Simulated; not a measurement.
A 16-atom cell of (Zn,Cd)Se started in the zinc blende structure, site fractions Zn 0.625, Cd 0.375, short-range order -0.07 in the first shell of the mixed sites (0 is random, a negative value favours unlike neighbours), space group R3m at the end, an ordered arrangement that its symmetry holds. The mixed sublattice has 8 sites.

The mixing enthalpy is taken against the end members in the zinc blende type (which need not be the stable form of CdSe), relaxed in the same cell and mesh.

Level of theory: PBE (plane waves to 420 eV, PAW). Spin–orbit coupling is left out; PBE gaps are too small against experiment. Its k-point mesh 4×4×4, Fermi–Dirac width 0.01 eV.

| cell | energy at zero smearing (eV) | PBE gap (eV) |
|---|---|---|
| ZnSe | -70316.291 | 1.150 |
| CdSe | -109798.369 | 0.495 |
| Cd3Zn5Se8 | -85121.720 | 0.729 |

Question: Work out the mixing enthalpy per mixed site and the interaction parameter Ω of a regular solution, and the gap bowing b.

Answer: With x = 3/8 of the second end member, ΔH = [-85121.720 − 5/8 × (-70316.291) − 3/8 × (-109798.369)] / 8 = 44 meV against the separate end members. Ω = ΔH / x(1 − x) = 187 meV. b = [0.625 × 1.150 + 0.375 × 0.495 − 0.729] / x(1 − x) = 0.7 eV, from this one cell.
